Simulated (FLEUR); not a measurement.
## Several settings converged on HfN (I4mm, 2 atoms in the cell)

```xyz
2
Lattice="0.0000 2.2487 2.2487 2.2487 0.0000 2.2487 2.2487 2.2487 0.0000" Properties=species:S:1:pos:R:3 pbc="T T T"
Hf     0.0000     0.0000     0.0500
N      2.2487     2.2487     2.2487
```

Base method: FLEUR with PBEsol, all-electron FLAPW (FLEUR), scalar-relativistic valence.

Base settings: Kmax = 4.5 1/bohr; GmaxXC = 22.5 1/bohr; xcFunctional = PBEs; jspins = 1; l_soc = F; mode = hist; fermiSmearingEnergy = 0.00367493 Htr; mesh (inpgen div1-3) = 6 6 6; inpgen gamma flag = true; Gmax = 22.5 1/bohr.

**Shifted k-point meshes**

In this ladder: kpt_gamma = false.

Only quantities that move along the ladder and can be compared are tabulated.

| kpt_div | free energy less the last step's (meV/atom) |
|---|---|
| 6 6 6 | -3.35 |
| 8 8 8 | -3.21 |
| 12 12 12 | 0.68 |
| 18 18 18 | 0.00 |

Coarsest kpt_div that holds the free energy within 2 meV/atom of the last step, with all finer ones: 12 12 12; the step before is off by 3.2 meV/atom.

Two neighbours can agree and both be off: 6 6 6 and 8 8 8 differ by 0.14 meV/atom in the free energy, yet lie about 3.2 meV/atom from the last step.

**The k-point mesh at a smearing width of 0.05 eV**

In this ladder: fermiSmearingEnergy = 0.00183747 Htr. Moved along: kpt_gamma.

The second cell is the first with its lattice scaled by 0.98.

Only quantities that move along the ladder and can be compared are tabulated.

```tsv
kpt_div	free energy less the last step's (meV/atom)	energy of the compressed cell less the first (meV/atom)	largest difference of a force vector from the last step's (eV/Å)
5 5 5	-10.82	44.69	0.028
8 8 8	6.67	45.62	0.004
9 9 9	-5.43	45.02	0.022
14 14 14	0.00	44.99	0.000
```

Coarsest kpt_div that holds the energy of the compressed cell less the first within 0.2 meV/atom of the last step, with all finer ones: 9 9 9; the step before is off by 0.63 meV/atom.

Coarsest kpt_div that holds the forces within 0.02 eV/Å: not settled: the last two steps still differ by 0.022 eV/Å, over half the tolerance, so the ladder does not show it.

Coarsest kpt_div that holds the free energy within 5 meV/atom: not settled: the last two steps still differ by 5.4 meV/atom, over half the tolerance, so the ladder does not show it.

**The mesh under tetrahedron occupations**

In this ladder: mode = tetra; fermiSmearingEnergy = 0.0001 Htr.

Only quantities that move along the ladder and can be compared are tabulated.

| kpt_div | free energy less the last step's (meV/atom) | largest difference of a force vector from the last step's (eV/Å) |
|---|---|---|
| 5 5 5 | 138.57 | 0.179 |
| 8 8 8 | 54.03 | 0.098 |
| 12 12 12 | 12.39 | 0.023 |
| 15 15 15 | 0.00 | 0.000 |

Coarsest kpt_div that holds the forces within 0.02 eV/Å: not settled: the last two steps still differ by 0.023 eV/Å, over half the tolerance, so the ladder does not show it.

Coarsest kpt_div that holds the free energy within 5 meV/atom: not settled: the last two steps still differ by 12 meV/atom, over half the tolerance, so the ladder does not show it.

On the base run: the starting cell has typed, rounded lattice constants, without a prior relaxation at this level. Its lattice was rescaled by up to half a per cent. One atom was moved a little off its site on purpose. Values depend on the basis (sphere radii, cutoffs, local orbitals), which need not be converged.

Left out of this page: 1 run of the series failed or unconverged.
